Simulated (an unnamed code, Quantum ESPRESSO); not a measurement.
An unnamed-code input for a self-consistent single point of MnO₂ (P4_2/mnm, 6 atoms in the cell) (DFT, PBEsol, plane waves, PAW files made with PBE):

Unnamed-code input:
```yaml
# MnO2
crystal:
  lattice:
    - [4.444424, 0.000000, 0.000000]
    - [0.000000, 4.444424, 0.000000]
    - [0.000000, 0.000000, 2.895751]
  atoms:
    - { symbol: Mn, position: [0.000000, 0.000000, 0.000000], spin: 4.0 }
    - { symbol: Mn, position: [0.500000, 0.500000, 0.500000], spin: 4.0 }
    - { symbol: O, position: [0.304920, 0.304920, 0.000000] }
    - { symbol: O, position: [0.695080, 0.695080, 0.000000] }
    - { symbol: O, position: [0.195080, 0.804920, 0.500000] }
    - { symbol: O, position: [0.804920, 0.195080, 0.500000] }
kpoints:
  mp_grid: { grid: [5, 5, 7] }
hamiltonian:
  xc: pbesol
  pseudopotentials: { kind: paw }
magnetization:
  spin_polarized: true
scf:
  occupations: { method: gaussian, width: 0.272 }
output:
  forces: true
  eigenvalues: true
  stress: true
```

Q: Give the Quantum ESPRESSO input for the same structure, mesh, smearing and functional.

A: One input that does it (others would too):

```fortran
&CONTROL
  calculation = 'scf'
  prefix = 'mno2'
  outdir = './work'
  pseudo_dir = './'
  verbosity = 'high'
  tprnfor = .true.
  tstress = .true.
/
&SYSTEM
  ibrav = 6
  celldm(1) = 8.3987441417
  celldm(3) = 0.651546972116
  nat = 6
  ntyp = 2
  ecutwfc = 55
  ecutrho = 440
  occupations = 'smearing'
  smearing = 'gaussian'
  degauss = 0.019992
  nspin = 2
  starting_magnetization(1) = 0.267
  input_dft = 'pbesol'
/
&ELECTRONS
  conv_thr = 1e-10
  mixing_beta = 0.2
/
ATOMIC_SPECIES
Mn    54.9380  mn_pbe_v1.5.uspp.F.UPF
O     15.9990  O.pbe-n-kjpaw_psl.0.1.UPF
ATOMIC_POSITIONS {angstrom}
Mn    0.0000000000    0.0000000000    0.0000000000
Mn    2.2222120000    2.2222120000    1.4478755000
O     1.3551937661    1.3551937661    0.0000000000
O     3.0892302339    3.0892302339    0.0000000000
O     0.8670182339    3.5774057661    1.4478755000
O     3.5774057661    0.8670182339    1.4478755000
K_POINTS {automatic}
5 5 7  0 0 0
```

Basis, cutoffs, solver keys and any potentials are the target program's own. This input uses DFT, PBEsol, plane waves, SSSP 1.1.2 efficiency (PBE) pseudopotentials.

The starting cell comes from a database of computed structures (which also holds hypothetical and non-ambient phases and stackings), without a prior relaxation at this level. Both inputs start from ferromagnetic moments on Mn, whereas real rutile MnO₂ has an antiferromagnetic (helical) order. Its lattice was rescaled by a random factor within 2.5 % of one.
